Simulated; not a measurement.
The parent structure is PtS2 in the CdI2 type structure (space group P-3m1, No. 164; a = 3.560 Å, c = 4.382 Å; layered; relaxed with 0.1 eV smearing). At this level the layers sit much too close together: c is far shorter than measured, so the response along z is that of an overbound stack. Axes: x lies along a and z along c of the hexagonal cell.

Calculations: PBEsol-D3(BJ), no SOC.

Before the change:

The pressure is 0.0 GPa.

It is then changed as follows: the cell is stretched by 1.50 % along z with no lateral relaxation, atoms relaxed at fixed cell.

Q: What happens to the largest internal atomic displacement?

A: The largest internal atomic displacement amounts to 0.013 Å.

Q: What does the calculation give for the pressure after the change?

A: The pressure (mean of the normal stresses, compression positive) goes from zero to -0.8 GPa.

Q: Predict the new energy relative to the base.

A: The energy increases by 0.9 meV/atom.

The cells carry an imposed strain or load. No phonon test of stability was made. The final runs are not spin-polarised.
